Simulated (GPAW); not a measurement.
A self-consistent single point of CdSe (P6_3mc, 12 atoms in the cell) with GPAW

Computed with PBE, GPAW PAW datasets PBE (gpaw-data 1.0.1) (plane waves; GPAW 25.7.0).

The input file:

```python
from ase import Atoms
from ase.units import GPa
from gpaw import GPAW, PW, FermiDirac

atoms = Atoms(['Cd', 'Cd', 'Cd', 'Cd', 'Cd', 'Cd', 'Se', 'Se', 'Se', 'Se', 'Se', 'Se'],
              cell=[[4.320515, 0.000000, 0.000000],
                    [-2.160257, 3.741675, 0.000000],
                    [0.000000, 0.000000, 21.200585]],
              scaled_positions=[[0.000000, 0.000000, 0.000000],
                                [0.000000, 0.000000, 0.500000],
                                [0.666667, 0.333333, 0.833250],
                                [0.333333, 0.666667, 0.333250],
                                [0.666667, 0.333333, 0.166500],
                                [0.333333, 0.666667, 0.666500],
                                [0.000000, 0.000000, 0.874600],
                                [0.000000, 0.000000, 0.374600],
                                [0.666667, 0.333333, 0.707850],
                                [0.333333, 0.666667, 0.207850],
                                [0.666667, 0.333333, 0.041500],
                                [0.333333, 0.666667, 0.541500]],
              pbc=True)

calc = GPAW(mode=PW(550),
            xc='PBE',
            kpts={'size': (6, 6, 1), 'gamma': True},
            occupations=FermiDirac(0.1),
            nbands=-20,
            symmetry={'symmorphic': False, 'tolerance': 0.0005},
            maxiter=100,
            txt='-')

atoms.calc = calc

energy = atoms.get_potential_energy()
print('Energy (eV):', round(energy, 6))
forces = atoms.get_forces()
print('Forces (eV/Ang):')
print(forces.round(5))
stress = atoms.get_stress()
print('Stress (GPa, Voigt):', (stress / GPa).round(4))
```

Output, abridged:

```
Input parameters:
  kpts: {gamma: True,
         size: (6, 6, 1)}
  maxiter: 100
  mode: {ecut: 550.0,
         name: pw}
  nbands: -20
  occupations: {fixmagmom: False,
                name: fermi-dirac,
                width: 0.1}
  symmetry: {symmorphic: False,
             tolerance: 0.0005}
  xc: PBE

species:
  Cd:
    name: Cadmium
    Z: 48.0
    valence: 12
    core: 36
    charge: 0.0
    file: Cd.PBE.gz

    # Using partial waves for Cd as LCAO basis

  Se:
    name: Selenium
    Z: 34.0
    valence: 6
    core: 28
    charge: 0.0
    file: Se.PBE.gz

    # Using partial waves for Se as LCAO basis

Reference energy: -1309659.902802  # eV

Spin-paired calculation

Convergence criteria:
 Maximum [total energy] change in last 3 cyles: 0.0005 eV / valence electron
 Maximum integral of absolute [dens]ity change: 0.0001 electrons / valence electron
 Maximum integral of absolute [eigenst]ate change: 4e-08 eV^2 / valence electron
 Maximum number of scf [iter]ations: 100

Symmetries present (total): 12
Symmetries with fractional translations: 6
36 k-points: 6 x 6 x 1 Monkhorst-Pack grid + [1/12,1/12,0.000000]
7 k-points in the irreducible part of the Brillouin zone
       k-points in crystal coordinates                weights
   0:     0.00000000    0.00000000    0.00000000          1/36
   1:     0.16666667    0.00000000    0.00000000          6/36
   2:     0.33333333   -0.16666667    0.00000000          6/36
   3:     0.33333333    0.00000000    0.00000000          6/36
   4:     0.33333333    0.33333333    0.00000000          2/36
   5:     0.50000000    0.33333333    0.00000000         12/36
   6:     0.50000000    0.50000000    0.00000000          3/36

Wave functions: Plane wave expansion
  Cutoff energy: 550.000 eV
  Number of coefficients (min, max): 10020, 10083
  Pulay-stress correction: 0.000000 eV/Ang^3 (de/decut=0.000000)

Occupation numbers: Fermi-Dirac:
  width: 0.1000  # eV

Eigensolver

Densities:
  Coarse grid: 24*24*120 grid
  Fine grid: 48*48*240 grid
  Total Charge: 0.000000

Density mixing:
  Method: separate
  Backend: pulay
  Linear mixing parameter: 0.05
  old densities: 5
  Damping of long wavelength oscillations: 50

Hamiltonian:
  XC and Coulomb potentials evaluated on a 48*48*240 grid
  External potential:
    NoExternalPotential

XC parameters: PBE with 2 nearest neighbor stencil

Number of atoms: 12
Number of atomic orbitals: 78
Number of bands in calculation: 74
Number of valence electrons: 108
Bands to converge: occupied

Density initialized from atomic densities
  74 bands from LCAO basis set

Atomic positions and initial magnetic moments

Positions:
   0 Cd     0.000000    0.000000    0.000000    ( 0.0000,  0.0000,  0.0000)
   1 Cd     0.000000    0.000000   10.600293    ( 0.0000,  0.0000,  0.0000)
   2 Cd     2.160260    1.247224   17.665387    ( 0.0000,  0.0000,  0.0000)
   3 Cd    -0.000002    2.494451    7.065095    ( 0.0000,  0.0000,  0.0000)
   4 Cd     2.160260    1.247224    3.529897    ( 0.0000,  0.0000,  0.0000)
   5 Cd    -0.000002    2.494451   14.130190    ( 0.0000,  0.0000,  0.0000)
   6 Se     0.000000    0.000000   18.542032    ( 0.0000,  0.0000,  0.0000)
   7 Se     0.000000    0.000000    7.941739    ( 0.0000,  0.0000,  0.0000)
   8 Se     2.160260    1.247224   15.006834    ( 0.0000,  0.0000,  0.0000)
   9 Se    -0.000002    2.494451    4.406542    ( 0.0000,  0.0000,  0.0000)
  10 Se     2.160260    1.247224    0.879824    ( 0.0000,  0.0000,  0.0000)
  11 Se    -0.000002    2.494451   11.480117    ( 0.0000,  0.0000,  0.0000)

Unit cell:
           periodic     x           y           z      points  spacing
  1. axis:    yes    4.320515    0.000000    0.000000    24     0.1559
  2. axis:    yes   -2.160257    3.741675    0.000000    24     0.1559
  3. axis:    yes    0.000000    0.000000   21.200585   120     0.1767

  Lengths:   4.320515   4.320514  21.200585
  Angles:   90.000000  90.000000 119.999999

Effective grid spacing dv^(1/3) = 0.1705

     iter     time        total  log10-change:
                         energy   eigst   dens
iter:   1 --:--:--   -36.165818
iter:   2 --:--:--   -35.717221   -2.21  -1.17
iter:   3 --:--:--   -34.114482   -1.29  -1.21
iter:   4 --:--:--   -34.095044   -3.18  -1.62
iter:   5 --:--:--   -34.205119   -2.27  -1.65
iter:   6 --:--:--   -34.074847   -2.90  -2.15
iter:   7 --:--:--   -34.068153   -3.95  -2.68
iter:   8 --:--:--   -34.062689c  -3.53  -2.82
iter:   9 --:--:--   -34.062979c  -4.98  -3.24
iter:  10 --:--:--   -34.062268c  -4.83  -3.25
iter:  11 --:--:--   -34.062333c  -6.54  -3.54
iter:  12 --:--:--   -34.062306c  -6.26  -3.61
iter:  13 --:--:--   -34.062261c  -6.05  -3.79
iter:  14 --:--:--   -34.062277c  -6.70  -3.86
iter:  15 --:--:--   -34.062263c  -6.75  -4.03c
iter:  16 --:--:--   -34.062259c  -7.30  -4.11c
iter:  17 --:--:--   -34.062261c  -6.89  -4.26c
iter:  18 --:--:--   -34.062257c  -7.50c -4.46c

Converged after 18 iterations.

Dipole moment: (0.000000, -0.000000, -11.204766) |e|*Ang

Energy contributions relative to reference atoms: (reference = -1309659.902802)

Kinetic:       +115.118603
Potential:     -104.345209
External:        +0.000000
XC:             -45.129613
Entropy (-ST):   -0.005777
Local:           +0.296851
SIC:             +0.000000
--------------------------
Free energy:    -34.065145
Extrapolated:   -34.062257

Showing only first 2 kpts
 Kpt  Band  Eigenvalues  Occupancy
  0    52      3.47442    1.95755
  0    53      3.47442    1.95755
  0    54      4.06202    0.22915
  0    55      5.34223    0.00000

  1    52      3.26965    1.99442
  1    53      3.28410    1.99356
  1    54      5.35794    0.00000
  1    55      6.07619    0.00000

Fermi level: 3.85754

Gap: 0.588 eV
Transition (v -> c):
  (s=0, k=0, n=53, [0.00, 0.00, 0.00]) -> (s=0, k=0, n=54, [0.00, 0.00, 0.00])
No difference between direct/indirect transitions
Energy (eV): -34.062257

Forces in eV/Ang:
  0 Cd   -0.00000    0.00000   -0.04295
  1 Cd    0.00000   -0.00000   -0.04295
  2 Cd   -0.00000   -0.00000   -0.04664
  3 Cd    0.00000    0.00000   -0.04664
  4 Cd    0.00000    0.00000   -0.01038
  5 Cd   -0.00000   -0.00000   -0.01038
  6 Se    0.00000    0.00000    0.03597
  7 Se   -0.00000    0.00000    0.03597
  8 Se    0.00000    0.00000    0.05625
  9 Se    0.00000   -0.00000    0.05625
 10 Se    0.00000    0.00000    0.00774
 11 Se   -0.00000    0.00000    0.00774

Stress tensor:
    -0.011375     0.000000     0.000000
     0.000000    -0.011375     0.000000
     0.000000     0.000000    -0.009526
Stress (GPa, Voigt): [-1.8225 -1.8225 -1.5263  0.      0.      0.    ]
```

The run converged in 18 iterations. GPAW prints stress with tension positive.

The starting cell was generated: these elements placed on a structure prototype, without a prior relaxation; it need not be a known phase or ordering of this composition. Its lattice was rescaled by a random factor within 2.5 % of one. The log's line on a gap gives a spacing of levels on this mesh, which the program prints for metals too.

Cost on one core of a shared machine: roughly 80 s.
